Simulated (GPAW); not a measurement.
# Habitual settings against a tight run: NbC (Fm-3m, 2 atoms in the cell)

Self-consistent single point.

```yaml
crystal:
  lattice:
    - [0.00000, 2.23939, 2.23939]
    - [2.23939, 0.00000, 2.23939]
    - [2.23939, 2.23939, 0.00000]
  atoms:
    - { symbol: Nb, position: [0.00000, 0.00000, 0.00000] }
    - { symbol: C, position: [0.50000, 0.50000, 0.50000] }
```

Method of the run: PBE, GPAW PAW datasets PBE (gpaw-data 1.0.1) (plane waves; GPAW 25.7.0).

Base settings: mode = pw; ecut = 900 eV; xc = PBE; kpts = 10 10 10; mesh shift (steps) = 0 0 0; occupations.name = fermi-dirac; occupations.width = 0.1 eV; nbands = -8; convergence.forces = 0.001 eV/Å; symmetry.symmorphic = false; symmetry.tolerance = 0.0005; maxiter = 150.

Tight run (finer mesh or higher cutoff; not a proven limit): ecut: 900 eV → 1260 eV; kpts: 10 10 10 → 14 14 14; convergence.forces: 0.001 eV/Å → default; convergence.energy: default → 6e-11 eV/electron; convergence.density: default → 4e-07 e/electron; convergence.eigenstates: default → 6e-15. It gave Fermi level (on the code's own zero) 13.23 eV; pressure -0.02 GPa.

Quick runs, as changes from the base:
- A: the base itself
- B: ecut: 900 eV → 720 eV; kpts: 10 10 10 → 2 2 2; occupations.name: fermi-dirac → methfessel-paxton; occupations.width: 0.1 eV → 0.2 eV; occupations.order: default → 0
- C: ecut: 900 eV → 540 eV; xc: PBE → LDA; kpts: 10 10 10 → 6 6 6; occupations.name: fermi-dirac → marzari-vanderbilt; occupations.width: 0.1 eV → 0.136 eV; potentials: GPAW PAW datasets LDA (gpaw-data 1.0.1) [LDA (Perdew-Wang 92)]
- D: ecut: 900 eV → 630 eV; xc: PBE → LDA; kpts: 10 10 10 → 4 4 4; occupations.width: 0.1 eV → 0.2 eV; potentials: GPAW PAW datasets LDA (gpaw-data 1.0.1) [LDA (Perdew-Wang 92)]
- E: ecut: 900 eV → 540 eV; kpts: 10 10 10 → 1 1 1; kpts_shift: 0 0 0 → 0.5 0.5 0.5; occupations.name: fermi-dirac → methfessel-paxton; occupations.width: 0.1 eV → 0.272 eV; occupations.order: default → 0
- F: ecut: 900 eV → 630 eV; kpts: 10 10 10 → 8 8 8

Energies are extrapolated to zero smearing width, which holds to low order in the width alone.

Dashes: energy of C, D, another energy zero.

† marks runs with another functional, U, potentials or spin treatment: their distance from the tight run is not a convergence error alone.

The count of work is k-points × plane waves × bands × iterations; it is no time. 

The starting cell comes from a database of computed structures (which also holds hypothetical and non-ambient phases and stackings), without a prior relaxation at this level. Its lattice was rescaled by a random factor within 2.5 % of one. Spin polarisation is off.

| run | energy less tight (meV/atom) | count of work / tight |
|---|---|---|
| A | -0.9 | 0.11 |
| B | 756.8 | 0.0086 |
| C† | – | 0.017 |
| D† | – | 0.012 |
| E | -1259.0 | 0.0010 |
| F | 14.0 | 0.045 |

Among the runs at the tight run's level, the energy misses run from 0.9 to 1259.0 meV/atom.
